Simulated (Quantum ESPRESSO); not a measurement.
## A self-consistent single point of YMg6Sn (Amm2, 8 atoms in the cell) with Quantum ESPRESSO

Method of the run: PBEsol, SSSP 1.1.2 efficiency (PBE) pseudopotentials (plane waves; Quantum ESPRESSO 7.5).

Input:

```fortran
&control
  calculation = 'scf',
  prefix = 'pwscf',
  outdir = './work',
  pseudo_dir = './',
  verbosity = 'high',
  tprnfor = .true.,
  tstress = .true.,
/
&system
  ibrav = 0,
  nat = 8,
  ntyp = 3,
  ecutwfc = 40,
  ecutrho = 320,
  occupations = 'smearing',
  smearing = 'marzari-vanderbilt',
  degauss = 0.0073499,
  input_dft = 'pbesol',
/
&electrons
  conv_thr = 1.0d-10,
  mixing_beta = 0.4,
/
ATOMIC_SPECIES
Y     88.9058  Y_pbe_v1.uspp.F.UPF
Mg    24.3050  Mg.pbe-n-kjpaw_psl.0.3.0.UPF
Sn   118.7100  Sn_pbe_v1.uspp.F.UPF
ATOMIC_POSITIONS crystal
Y     0.0000000000    0.8287100000    0.8287100000
Mg    0.0000000000    0.3254600000    0.8337800000
Mg    0.0000000000    0.8337800000    0.3254600000
Mg    0.0000000000    0.3357300000    0.3357300000
Mg    0.5000000000    0.1811400000    0.6591600000
Mg    0.5000000000    0.6591600000    0.1811400000
Mg    0.5000000000    0.1680300000    0.1680300000
Sn    0.5000000000    0.6679800000    0.6679800000
K_POINTS automatic
4 3 3  0 0 0
CELL_PARAMETERS angstrom
   5.0739840000     0.0000000000     0.0000000000
   0.0000000000     3.2922120000     5.6510140000
   0.0000000000    -3.2922120000     5.6510140000
```

The program printed (abridged):

```
     file Mg.pbe-n-kjpaw_psl.0.3.0.UPF: wavefunction(s)  3S renormalized

     Message from routine setup:
     using ibrav=0 with symmetry is DISCOURAGED, use correct ibrav instead
     G-vector sticks info
     --------------------
     sticks:   dense  smooth     PW     G-vecs:    dense   smooth      PW
     Sum        3021    1511    435               123161    43545    6763

     bravais-lattice index     =            0
     lattice parameter (alat)  =       9.5884  a.u.
     unit-cell volume          =    1274.0600 (a.u.)^3
     number of atoms/cell      =            8
     number of atomic types    =            3
     number of electrons       =        37.00
     number of Kohn-Sham states=           23
     kinetic-energy cutoff     =      40.0000  Ry
     charge density cutoff     =     320.0000  Ry
     scf convergence threshold =      1.0E-10
     mixing beta               =       0.4000
     number of iterations used =            8  plain     mixing
     Exchange-correlation= PBESOL
                           (   1   4  10   8   0   0   0)

     crystal axes: (cart. coord. in units of alat)
               a(1) = (   1.000000   0.000000   0.000000 )
               a(2) = (   0.000000   0.648842   1.113723 )
               a(3) = (   0.000000  -0.648842   1.113723 )

     reciprocal axes: (cart. coord. in units 2 pi/alat)
               b(1) = (  1.000000  0.000000 -0.000000 )
               b(2) = ( -0.000000  0.770604  0.448945 )
               b(3) = (  0.000000 -0.770604  0.448945 )

     ./Y_pbe_v1.uspp.F.UPF
     Pseudo is Ultrasoft + core correction, Zval = 11.0
     Using radial grid of  885 points,  6 beta functions with:
     Q(r) pseudized with  6 coefficients,  rinner =    1.200   1.200   1.200
                                                       1.200   1.200

     ./Mg.pbe-n-kjpaw_psl.0.3.0.UPF
     Pseudo is Projector augmented-wave + core cor, Zval =  2.0
   [... lines left out ...]
         2        Mg     tau(   2) = (  0.0000000  0.3254600  0.8337800  )
         3        Mg     tau(   3) = (  0.0000000  0.8337800  0.3254600  )
         4        Mg     tau(   4) = (  0.0000000  0.3357300  0.3357300  )
         5        Mg     tau(   5) = (  0.5000000  0.1811400  0.6591600  )
         6        Mg     tau(   6) = (  0.5000000  0.6591600  0.1811400  )
         7        Mg     tau(   7) = (  0.5000000  0.1680300  0.1680300  )
         8        Sn     tau(   8) = (  0.5000000  0.6679800  0.6679800  )

     number of k points=    12  Marzari-Vanderbilt smearing, width (Ry)=  0.0073
                       cart. coord. in units 2pi/alat
        k(    1) = (   0.0000000   0.0000000   0.0000000), wk =   0.0555556
        k(    2) = (   0.0000000  -0.2568680   0.1496482), wk =   0.2222222
        k(    3) = (   0.0000000   0.0000000   0.2992964), wk =   0.1111111
   [... 9 lines left out ...]

     Dense  grid:   123161 G-vectors     FFT dimensions: (  60,  72,  72)

     Smooth grid:    43545 G-vectors     FFT dimensions: (  40,  50,  50)

     Initial potential from superposition of free atoms

     starting charge      35.9899, renormalised to      37.0000

     negative rho (up, down):  4.427E-02 0.000E+00
     Self-consistent Calculation

     iteration #  1     ecut=    40.00 Ry     beta= 0.40
     Davidson diagonalization with overlap

---- Real-time Memory Report at c_bands before calling an iterative solver
           441 MiB given to the printing process from OS
           102 MiB allocation reported by mallinfo(arena+hblkhd)
------------------
     ethr =  1.00E-02,  avg # of iterations =  2.1

     Threshold (ethr) on eigenvalues was too large:
     Diagonalizing with lowered threshold

     Davidson diagonalization with overlap

---- Real-time Memory Report at c_bands before calling an iterative solver
           483 MiB given to the printing process from OS
           139 MiB allocation reported by mallinfo(arena+hblkhd)
------------------
     ethr =  8.71E-04,  avg # of iterations =  1.2

     negative rho (up, down):  4.329E-02 0.000E+00

     total energy              =    -446.67761345 Ry
     estimated scf accuracy    <       0.32563925 Ry

     iteration #  2     ecut=    40.00 Ry     beta= 0.40
     Davidson diagonalization with overlap

   [... lines left out ...]
     estimated scf accuracy    <       0.01123144 Ry

   [... 8 blocks of this kind left out ...]

     iteration # 12     ecut=    40.00 Ry     beta= 0.40
     Davidson diagonalization with overlap

---- Real-time Memory Report at c_bands before calling an iterative solver
           504 MiB given to the printing process from OS
           160 MiB allocation reported by mallinfo(arena+hblkhd)
------------------
     ethr =  1.81E-12,  avg # of iterations =  8.2

     negative rho (up, down):  4.299E-02 0.000E+00

     total energy              =    -446.70522541 Ry
     estimated scf accuracy    <          1.1E-10 Ry

     iteration # 13     ecut=    40.00 Ry     beta= 0.40
     Davidson diagonalization with overlap

---- Real-time Memory Report at c_bands before calling an iterative solver
           504 MiB given to the printing process from OS
           160 MiB allocation reported by mallinfo(arena+hblkhd)
------------------
     ethr =  2.84E-13,  avg # of iterations =  5.2

     negative rho (up, down):  4.299E-02 0.000E+00
     End of self-consistent calculation

          k = 0.0000 0.0000 0.0000 (  5443 PWs)   bands (ev):

   -36.7411 -16.8726 -16.7936 -16.7906 -15.1039 -15.0983 -15.0708 -15.0467
   -15.0428  -2.4345   1.2750   2.5922   2.7424   3.4324   3.8577   3.9239
     3.9389   4.9984   5.7650   6.4406   7.3856   7.4732   8.4557

     occupation numbers
     1.0000   1.0000   1.0000   1.0000   1.0000   1.0000   1.0000   1.0000
     1.0000   1.0000   1.0000   1.0000   1.0000   1.0000   1.0000   1.0000
     1.0000   1.0000   1.0816   0.0000   0.0000   0.0000   0.0000

          k = 0.0000-0.2569 0.1496 (  5461 PWs)   bands (ev):

   -36.7411 -16.8726 -16.7940 -16.7912 -15.1038 -15.0982 -15.0708 -15.0467
   -15.0427  -2.1743   0.3931   1.9103   2.3663   4.0604   4.1060   4.8135
     5.4315   5.4781   5.9203   6.1864   6.5737   7.0397   7.7114

     occupation numbers
     1.0000   1.0000   1.0000   1.0000   1.0000   1.0000   1.0000   1.0000
     1.0000   1.0000   1.0000   1.0000   1.0000   1.0000   1.0000   1.0000
     1.0000   1.0000   0.3663   0.0000   0.0000   0.0000   0.0000

   [... 10 blocks of this kind left out ...]

     the Fermi energy is     5.9152 ev

!    total energy              =    -446.70522541 Ry
     estimated scf accuracy    <          1.0E-11 Ry
     smearing contrib. (-TS)   =      -0.00056414 Ry
     internal energy E=F+TS    =    -446.70466127 Ry

     The total energy is F=E-TS. E is the sum of the following terms:
     one-electron contribution =    -146.77210123 Ry
     hartree contribution      =      87.88543259 Ry
     xc contribution           =     -78.49156448 Ry
     ewald contribution        =    -126.65135405 Ry
     one-center paw contrib.   =    -182.67507411 Ry
      -> PAW hartree energy AE =       4.92223154 Ry
      -> PAW hartree energy PS =      -4.91046298 Ry
      -> PAW xc energy AE      =    -190.54649216 Ry
      -> PAW xc energy PS      =       7.85964949 Ry
      -> total E_H with PAW    =      87.89720116 Ry
      -> total E_XC with PAW   =    -261.17840716 Ry

     convergence has been achieved in  13 iterations

     negative rho (up, down):  4.299E-02 0.000E+00

     Forces acting on atoms (cartesian axes, Ry/au):

     atom    1 type  1   force =     0.00000000    0.00000000   -0.00355710
     atom    2 type  2   force =     0.00000000    0.00293263    0.00269789
     atom    3 type  2   force =     0.00000000   -0.00293263    0.00269789
     atom    4 type  2   force =     0.00000000    0.00000000   -0.00162472
     atom    5 type  2   force =     0.00000000   -0.00018787    0.00293351
     atom    6 type  2   force =     0.00000000    0.00018787    0.00293351
     atom    7 type  2   force =     0.00000000    0.00000000   -0.00001515
     atom    8 type  3   force =     0.00000000    0.00000000   -0.00606583

     Total force =     0.010056     Total SCF correction =     0.000007

     negative rho (up, down):  4.299E-02 0.000E+00
          total   stress  (Ry/bohr**3)                   (kbar)     P=       -0.29
  -0.00003511   0.00000000   0.00000000           -5.16        0.00        0.00
   0.00000000   0.00003046   0.00000000            0.00        4.48        0.00
   0.00000000  -0.00000000  -0.00000128            0.00       -0.00       -0.19

   JOB DONE.
```

The run converged in 13 iterations.

The starting cell comes from a database of computed structures (which also holds hypothetical and non-ambient phases and stackings), without a prior relaxation at this level. Its lattice was rescaled by a random factor within 2.5 % of one.

Cost on one core of a shared machine: roughly 2 min.
